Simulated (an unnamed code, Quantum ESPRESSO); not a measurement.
A Quantum ESPRESSO input for a self-consistent single point of BaSi₃Pd (I4mm, 5 atoms in the cell) (DFT, LDA (PZ), plane waves, GBRV 1.5 ultrasoft (LDA) pseudopotentials):

```fortran
&CONTROL
   calculation = 'scf',
   prefix = 'BaSi3Pd',
   outdir = './tmp',
   pseudo_dir = './',
   tprnfor = .true.,
   tstress = .true.,
/
&SYSTEM
   ibrav = 7,
   A = 4.5103860000,
   C = 10.4243360000,
   nat = 5,
   ntyp = 3,
   ecutwfc = 40,
   ecutrho = 320,
   occupations = 'smearing',
   smearing = 'fermi-dirac',
   degauss = 0.0073499,
/
&ELECTRONS
   conv_thr = 1e-10,
/
ATOMIC_SPECIES
Ba   137.3270  ba_lda_v1.uspp.F.UPF
Si    28.0850  si_lda_v1.uspp.F.UPF
Pd   106.4200  pd_lda_v1.4.uspp.F.UPF
ATOMIC_POSITIONS {crystal}
Ba    0.0000000000    0.6154700000    0.6154700000
Si    0.0000000000    0.0006100000    0.0006100000
Si   -0.5000000000    0.8691700000    0.3691700000
Si   -0.5000000000    0.3691700000    0.8691700000
Pd    0.0000000000    0.2622700000    0.2622700000
K_POINTS {automatic}
8 8 8  0 0 0
```

### Question
Write the same calculation as an input for the unnamed code.

### Answer
One input that does it (others would too):

Unnamed-code input:
```yaml
# BaSi3Pd
crystal:
  lattice:
    - [-2.25519300, 2.25519300, 5.21216800]
    - [2.25519300, -2.25519300, 5.21216800]
    - [2.25519300, 2.25519300, -5.21216800]
  atoms:
    - { symbol: Ba, position: [0.61547000, 0.61547000, 0.00000000] }
    - { symbol: Si, position: [0.00061000, 0.00061000, 0.00000000] }
    - { symbol: Si, position: [0.36917000, 0.86917000, 0.50000000] }
    - { symbol: Si, position: [0.86917000, 0.36917000, 0.50000000] }
    - { symbol: Pd, position: [0.26227000, 0.26227000, 0.00000000] }
kpoints:
  mp_grid: { grid: [8, 8, 8] }
hamiltonian:
  xc: lda
  pseudopotentials: { paw: { folder: ./paw }, kind: paw }
scf:
  occupations: { method: fermi_dirac, width: 0.1 eV }
output:
  forces: true
  eigenvalues: true
  stress: true
```

Basis, cutoffs, solver keys and any potentials are the target program's own. This input uses DFT, LDA (PW92), plane waves, PAW files made with PBE. LDA parametrisations can differ slightly between programs.

The starting cell comes from a database of computed structures (which also holds hypothetical and non-ambient phases and stackings), without a prior relaxation at this level. Its lattice was rescaled by a random factor within 2.5 % of one.
